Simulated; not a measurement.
Band-edge transport in semiconductors and insulators: AlP (F-43m) under several functionals (unnamed code without spin-orbit coupling). The PBE cell:

```yaml
crystal:
  lattice:
    - [0.00000, 2.75383, 2.75383]
    - [2.75383, 0.00000, 2.75383]
    - [2.75383, 2.75383, 0.00000]
  atoms:
    - { symbol: Al, position: [0.00000, 0.00000, 0.00000] }
    - { symbol: P, position: [0.75000, 0.75000, 0.75000] }
```

```json
[
 {"Functional": "PBE", "cell relaxed with": "PBE", "volume (Å³/atom)": "20.88", "band gap": "1.63 eV", "electron conductivity mass": "0.35 mₑ", "hole conductivity mass": "0.62 mₑ", "Seebeck coefficient, n-type 1e19 cm⁻³": "-268 μV/K"},
 {"Functional": "PBEsol", "cell relaxed with": "PBEsol", "volume (Å³/atom)": "20.47", "band gap": "1.45 eV", "electron conductivity mass": "0.33 mₑ", "hole conductivity mass": "0.60 mₑ", "Seebeck coefficient, n-type 1e19 cm⁻³": "-262 μV/K"},
 {"Functional": "r2SCAN", "cell relaxed with": "PBEsol", "volume (Å³/atom)": "20.47", "band gap": "1.92 eV", "electron conductivity mass": "0.34 mₑ", "hole conductivity mass": "0.61 mₑ", "Seebeck coefficient, n-type 1e19 cm⁻³": "-263 μV/K"},
 {"Functional": "HSE06", "cell relaxed with": "PBEsol", "volume (Å³/atom)": "20.47", "band gap": "2.28 eV", "electron conductivity mass": "0.33 mₑ", "hole conductivity mass": "0.58 mₑ", "Seebeck coefficient, n-type 1e19 cm⁻³": "-260 μV/K"}
]
```

For the band gap, PBE gives 1.63 eV and HSE06 2.28 eV: PBE lies 28 % below.

Masses are for dilute carriers at 300 K, harmonic means over directions unless an axis is named. Seebeck coefficients are for the stated density at 300 K, with one relaxation time for all states and whether or not that doping can be reached. Spin-orbit coupling is left out.
